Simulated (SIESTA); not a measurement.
A self-consistent single point of a sheet of CdI₂ (3 atoms in the cell) with SIESTA.

Method: SIESTA 5.4.2 with GGA PBE, numerical atomic orbitals DZP, PseudoDojo PBE standard norm-conserving potentials (rewritten from UPF to PSML).

```yaml
crystal:
  lattice:
    - [4.24000, 0.00000, 0.00000]
    - [-2.12000, 3.67195, 0.00000]
    - [0.00000, 0.00000, 17.44736]
  atoms:
    - { symbol: Cd, position: [0.00030, 0.98927, 0.50256] }
    - { symbol: I, position: [0.33322, 0.66715, 0.59224] }
    - { symbol: I, position: [0.66648, 0.34358, 0.40520] }
```

Reference input (self-consistent single point, DFT, GGA PBE, numerical atomic orbitals DZP, PseudoDojo PBE standard norm-conserving potentials (rewritten from UPF to PSML)): XC.functional = GGA; XC.authors = PBE; potentials = PseudoDojo PBE standard; PAO.BasisSize = DZP; PAO.EnergyShift = 0.01 Ry; MeshCutoff = 300 Ry; kgrid.MonkhorstPack = 6 6 1; OccupationFunction = FD; ElectronicTemperature = 0.1 eV; MaxSCFIterations = 150; SCF.Mixer.Method = Pulay; SCF.Mixer.Weight = 0.2. This run's input differs from it in these lines:

```diff
@@ -29,4 +29,4 @@
 %block kgrid.MonkhorstPack
-    6   0   0  0.0
-    0   6   0  0.0
+    7   0   0  0.0
+    0   7   0  0.0
     0   0   1  0.0
```

Output (repeated stretches shortened):

```
        iscf     Eharris(eV)        E_KS(eV)     FreeEng(eV)     dDmax    Ef(eV) dHmax(eV)
   scf:    1    -5463.420454    -5469.378827    -5469.378827  1.382670 -2.617310 15.416471
   scf:    2    -5473.571680    -5471.787317    -5471.787318  0.236780 -3.225802  7.015040
   scf:    3    -5472.666887    -5472.375902    -5472.375903  0.196115 -3.568933  0.793026
   scf:    4    -5472.419644    -5472.405901    -5472.405902  0.053823 -3.592810  0.149563
   scf:    5    -5472.406925    -5472.406521    -5472.406521  0.004976 -3.598793  0.090280
   [... 3 lines left out ...]
   scf:    9    -5472.407053    -5472.407053    -5472.407053  0.000286 -3.641454  0.000539
   scf:   10    -5472.407053    -5472.407053    -5472.407053  0.000045 -3.641210  0.000230
   scf:   11    -5472.407053    -5472.407053    -5472.407053  0.000032 -3.641084  0.000058
   scf:   12    -5472.407053    -5472.407053    -5472.407053  0.000009 -3.641114  0.000014
SCF Convergence by DM+H criterion
max |DM_out - DM_in|         :     0.0000091377
max |H_out - H_in|      (eV) :     0.0000138039
SCF cycle converged after 12 iterations

Using DM_out to compute the final energy and forces

siesta: E_KS(eV) =            -5472.4071

siesta: E_KS - E_eggbox =     -5472.4071

siesta: Atomic forces (eV/Ang):
     1   -0.100247    0.186120   -0.459419
     2    0.054998   -0.075500    0.692639
     3    0.045067   -0.111258   -0.232762
   Tot   -0.000181   -0.000639    0.000458
   Max    0.692639
   Res    0.300521    sqrt( Sum f_i^2 / 3N )
   Max    0.692639    constrained

Stress tensor Voigt[x,y,z,yz,xz,xy] (kbar):       -4.22       -3.74       -8.74       -0.41       -0.05        0.26
(Free)E + p*V (eV/cell)    -5471.4637
Target enthalpy (eV/cell)    -5472.4071

   [... lines left out ...]
siesta: FreeEng =     -5472.407053
siesta: Cell volume =        271.638924 Ang**3
siesta:           5.56420496          3.12723847  kBar
   [... lines left out ...]
              0.015   0.017   0.014   0.015   0.015

mulliken: Qtot =       34.000

Mulliken Atomic Populations:
Atom #   charge [q] valence [e]  Species
     1     0.004811   19.995189  Cd
     2     0.006606    6.993394  I
     3    -0.011417    7.011417  I
 Total     0.000000

siesta: Electric dipole (a.u.)  =    0.000000   -0.000000    0.072616
siesta: Electric dipole (Debye) =    0.000000   -0.000000    0.184571
```

The run converged in 12 iterations. Against the reference run the free energy hardly moves (within 1 meV/atom), the largest force stays at 0.699 eV/Å and the gap on the mesh goes from 2.858 to 2.942 eV.

The starting cell was generated: these elements placed on a structure prototype, without a prior relaxation; it need not be a known phase or ordering of this composition. Its atoms were displaced at random. Spin-orbit coupling is off. Values carry the incompleteness of an atom-centred basis. Another mesh or the band path of this cell gives a smaller gap, so this value is not converged in the mesh.
